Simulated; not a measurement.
Consider a periodic stack without vacuum, hcp Ti (0 0 1) on ferroelectric LiNbO3 (0 0 1) (film strained to the substrate, started from cuts of the bulks and a machine-learned relaxation; slabs Li6Nb6O18 and Ti12, which can lie off the formulas): substrate slab Li6Nb6O18, film Ti12, surface cells [[-1, -1], [0, -1]] and [[-2, -1], [-1, -2]], film strained by +2.0 and +2.0 %, outermost planes O/Li and Ti/Ti as cut, which need not be the usual terminations and can put a slab off its formula. Its start:

```
CELL_PARAMETERS angstrom
      5.19055     0.00000     0.02487
      2.59528     4.49515     0.01375
      1.19974     1.88043    23.17640
ATOMIC_POSITIONS crystal
  Li 0.03492 0.95783 0.10274
  Li 0.37101 0.08943 0.57808
  Nb 0.71164 0.64116 0.06290
  Nb 0.36709 0.26446 0.16136
  O  0.06440 0.31527 0.01500
  O  0.37030 0.67156 0.01448
  O  0.02715 0.58742 0.12045
  O  0.73851 0.00096 0.01572
  O  0.66828 0.32299 0.11972
  O  0.40497 0.94391 0.11937
  Li 0.35707 0.20880 0.29368
  Li 0.69537 0.58380 0.19554
  Nb 0.02593 0.88914 0.26312
  Nb 0.68826 0.51254 0.36466
  O  0.32858 0.56316 0.22333
  O  0.68478 0.94728 0.22318
  O  0.34586 0.83015 0.32564
  O  0.06934 0.20580 0.22290
  O  0.99142 0.57051 0.32547
  O  0.73174 0.18490 0.32571
  Li 0.69140 0.45775 0.49493
  Li 0.02071 0.83238 0.39545
  Nb 0.35256 0.13733 0.46520
  Nb 0.03230 0.76334 0.56896
  O  0.66109 0.80508 0.42822
  O  0.00748 0.19244 0.42834
  O  0.67933 0.08719 0.53389
  O  0.39465 0.46061 0.42857
  O  0.35119 0.80903 0.53237
  O  0.06378 0.41825 0.53471
  Ti 0.76833 0.79549 0.67217
  Ti 0.44073 0.47898 0.66644
  Ti 0.07016 0.14116 0.67352
  Ti 0.43315 0.11228 0.76488
  Ti 0.11009 0.76509 0.76672
  Ti 0.76743 0.43562 0.76836
  Ti 0.76333 0.72635 0.86782
  Ti 0.42937 0.39195 0.86606
  Ti 0.09932 0.05854 0.86637
  Ti 0.40268 0.01749 0.96975
  Ti 0.06076 0.67685 0.96798
  Ti 0.72352 0.35291 0.96903
```

The start was prepared with a machine-learned potential, and the result is one local minimum, with the in-plane cell held and forces under 0.04 eV/Å; the film can end far from its bulk form.

These are PBE (plane waves to 420 eV, PAW) values and carry that method's errors. Scalar-relativistic, without spin–orbit coupling; the runs are not spin-polarised; PBE gaps are too small against experiment. Its k-point mesh 6×6×1, Fermi–Dirac width 0.05 eV.

### Question
Predict the relaxed interface.

### Answer
- interface area: 23.3 Å²
- period: 23.28 Å
- heights between the nearest atoms of the two slabs at the two interfaces: 2.21 and 1.10 Å
- O–Ti contacts across the interfaces within 1.22 times the sum of covalent radii: 9, mean 2.08 Å
- Li–Ti contacts across the interfaces within 1.22 times the sum of covalent radii: 6, mean 3.17 Å
- Nb–Ti contacts across the interfaces within 1.22 times the sum of covalent radii: 6, mean 3.04 Å
